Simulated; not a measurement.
## Energy of CdO (space group No. 131) less that of rock-salt CdO, by level of theory

The No. 131 cell is a hypothetical PtS-type structure, with Cd in square-planar coordination by O. No measured value is used here.

| level (code) | value (meV/atom) |
|---|---|
| PBE | 184 |
| PBEsol | 230 |
| PBE-D3(BJ) | 236 |

Each level is taken at its own relaxed cell. The program's density-functional and Hartree–Fock values are scalar-relativistic unless marked +SOC, with PAW data made under PBE.

The program is a quantum-chemistry and plane-wave code.
